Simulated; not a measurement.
A self-consistent single point of Cu₂WSe₄ (I-42m, 7 atoms in the cell) with the unnamed code.

Method of the run: PBEsol, PAW files made with PBE (plane waves; the unnamed code).

The change in words: lattice scaled by 0.98. Reference geometry:
```
Cu2WSe4
1.0
   -2.72473     2.72473     5.49519
    2.72473    -2.72473     5.49519
    2.72473     2.72473    -5.49519
Cu W Se
2 1 4
Direct
  0.00000   0.50000   0.50000
  0.50000   0.00000   0.50000
  0.00000   0.00000   0.00000
  0.88287   0.36733   0.00000
  0.63267   0.63267   0.51554
  0.36733   0.88287   0.00000
  0.11713   0.11713   0.48446
```

Reference input (self-consistent single point, DFT, PBEsol, plane waves, PAW files made with PBE): kpoints.mp_grid.grid = 3 3 3; hamiltonian.xc = pbesol; hamiltonian.pseudopotentials = {kind: paw} (an earlier, softer set of the program's PAW files); scf.occupations.method = fixed. This run's input differs from it in these lines:

```diff
@@ -3,5 +3,5 @@
   lattice:
-    - [-2.72473200, 2.72473200, 5.49519000]
-    - [2.72473200, -2.72473200, 5.49519000]
-    - [2.72473200, 2.72473200, -5.49519000]
+    - [-2.67023700, 2.67023700, 5.38528600]
+    - [2.67023700, -2.67023700, 5.38528600]
+    - [2.67023700, 2.67023700, -5.38528600]
   atoms:
```

The program printed (abridged):

```
SCF iter   1: F=—  HF=-45134.995491 eV  |F-HF|=—  |Δ(HF+E_count)|=         —  Δρ=4.80e-2  dr2=6.95e0  ethr=3.10e-3  ⟨swp⟩=4.7  Hψ=1298  notcnv=0  defer=52
all-band conjugate gradients solve this SCF's bands
preconditioner: auto → Resta (q_TF=auto, 2.604 Å⁻¹)
SCF iter   2: F=—  HF=-45133.842116 eV  |F-HF|=—  |Δ(HF+E_count)|=    1.15e0  Δρ=4.58e-2  dr2=2.08e0  ethr=3.10e-3  ⟨swp⟩=2.0  Hψ=608  notcnv=0  defer=45
   [... lines left out ...]
SCF iter   8: F=—  HF=-45133.422904 eV  |F-HF|=—  |Δ(HF+E_count)|=   8.88e-6  Δρ=5.63e-4  dr2=2.84e-4  ethr=5.62e-7  ⟨swp⟩=2.0  Hψ=674  notcnv=0  defer=57
SCF iter   9: F=—  HF=-45133.422927 eV  |F-HF|=—  |Δ(HF+E_count)|=   2.32e-5  Δρ=1.01e-4  dr2=1.07e-5  ethr=2.45e-7  ⟨swp⟩=2.2  Hψ=423  notcnv=0  defer=40
SCF iter  10: F=—  HF=-45133.422993 eV  |F-HF|=—  |Δ(HF+E_count)|=   6.53e-5  Δρ=1.66e-5  dr2=3.07e-7  ethr=9.21e-9  ⟨swp⟩=2.0  Hψ=542  notcnv=0  defer=40
SCF iter  11: F=-45133.422993 eV  HF=-45133.422993 eV  |F-HF|=1.98e-8  |Δ(HF+E_count)|=   1.59e-7  Δρ=3.22e-6  dr2=1.89e-8  ethr=8.62e-11  ⟨swp⟩=10.7  Hψ=2028  notcnv=0
SCF 1 converged in 11 iterations: F = -45133.422993 eV  dr2 = 1.89e-8
Free energy (F): -45133.422993 eV
Internal energy: -45133.422993 eV  (E = F + TS)
E sigma→0 (E₀):  -45133.422993 eV
Fermi energy:    8.588504 eV
--- Forces (eV/Å), atoms counted from 1 ---
  atom   1  Cu     0.00000000    -0.00000000     0.00000000
  atom   2  Cu    -0.00000000     0.00000000     0.00000000
  atom   3  W     -0.00000000     0.00000000     0.00000000
  atom   4  Se     1.11470965    -1.11470965     1.87279090
  atom   5  Se    -1.11470965    -1.11470965    -1.87279090
  atom   6  Se    -1.11470965     1.11470965     1.87279090
  atom   7  Se     1.11470965     1.11470965    -1.87279090
--- Stress (GPa, compression-positive) ---
       11.356139       0.000000       0.000000
        0.000000      11.356139      -0.000000
        0.000000      -0.000000      10.511158
  P = ⅓ Tr σ = 11.0745 GPa (110.745 kbar)
  The stress holds the Pulay correction. Without it, at fixed plane waves, as pw.x and ABINIT print it: P = 11.0296 GPa
```

The run converged in 11 iterations. Against the reference run the free energy rises by 63.4 meV/atom, the pressure goes from 4.09 to 11.07 GPa, the largest force goes from 1.114 to 2.448 eV/Å and the gap on the mesh goes from 1.678 to 1.745 eV.

The starting cell comes from a database of computed structures (which also holds hypothetical and non-ambient phases and stackings), without a prior relaxation at this level. Its lattice was rescaled by a random factor within 2.5 % of one. For this run, on top of that: lattice scaled by 0.98. Spin-orbit coupling is off. With a pressure of about 11 GPa the cell is away from its equilibrium volume at this level. Forces in this geometry exceed 1 eV/Å. The unnamed code's pressure includes its estimate of the finite-basis (Pulay) stress.

Keys are those of the unnamed code.
